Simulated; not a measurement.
Start from AlAs in the zinc blende structure (space group F-43m, No. 216; a = 5.6765 Å).

Now apply this change: a fraction x = 0.75 of the Al sites is given to Ga, ordered in a cell of 8 atoms (starting symmetry Amm2) and fully relaxed.

The other end (x = 1) is GaAs in the zinc blende structure (space group F-43m, No. 216): 22.73 Å³/atom, gap 0.97 eV.

Levels (PAW, earlier PAW set): r2SCAN (500 eV, no spin-orbit coupling); HSE06 (420 eV, spin-orbit coupling left out).

The geometry is relaxed with r2SCAN.

| Item | Result |
|---|---|
| r2SCAN band gap | 1.18 eV |

### Question
Predict the band gap from HSE06.

### Answer
The band gap rises by 0.382 eV (1.18 eV → 1.57 eV).

Single points use the geometry relaxed with r2SCAN. Each cell is one ordered arrangement of few atoms, which overstates ordering effects compared with a random alloy. Stability against distortions was not tested.
